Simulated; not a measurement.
**A computed series for Ni2P: response to strain**

Start from Ni2P (space group P-62m, No. 189; non-magnetic).

```yaml
crystal:
  lattice:
    - [5.80475, 0.00000, 0.00000]
    - [-2.90238, 5.02706, 0.00000]
    - [0.00000, 0.00000, 3.31843]
  atoms:
    - { symbol: Ni, position: [0.60033, 0.00000, 0.50000] }
    - { symbol: Ni, position: [0.39967, 0.39967, 0.50000] }
    - { symbol: Ni, position: [0.00000, 0.60033, 0.50000] }
    - { symbol: Ni, position: [0.74060, 0.74060, 0.00000] }
    - { symbol: Ni, position: [0.00000, 0.25940, 0.00000] }
    - { symbol: Ni, position: [0.25940, 0.00000, 0.00000] }
    - { symbol: P, position: [0.33333, 0.66667, 0.00000] }
    - { symbol: P, position: [0.66667, 0.33333, 0.00000] }
    - { symbol: P, position: [0.00000, 0.00000, 0.50000] }
```

Cartesian axes are those of the cell as printed.

Strains are applied to the cell and any free atomic positions relax.

Level of theory: PBEsol (plane waves to 420 eV, PAW, no spin-orbit coupling).

Notes on the quantities. pressure: mean of the normal stresses, compression positive; energy relative to the base: free energy F.

| variant | volume per atom | pressure | energy relative to the base |
|---|---|---|---|
| base | 10.76 Å³ | 0.0 GPa | 0 meV/atom |
| isotropic strain −0.92 % | 10.47 Å³ | 6.6 GPa | +5.9 meV/atom |
| uniaxial strain ε_zz = −5.10 % | 10.21 Å³ | 12.5 GPa | +25 meV/atom |
| tensor shear ε_yz = −2.23 % | 10.75 Å³ | 0.4 GPa | +3.0 meV/atom |
| tensor shear ε_yz = −3.66 % | 10.74 Å³ | 1.1 GPa | +8.6 meV/atom |

Without a gap, meshes like the base's 9×9×14 leave anisotropic stresses uncertain by several tenths of a GPa, and small strain energies with them. Whether these cells are dynamically stable was not tested. Starting moments died away, wholly or in part, for the base; another magnetic solution may exist. The final runs are not spin-polarised. An odd electron count without spin: Ni2P.

The program is an electronic-structure code.
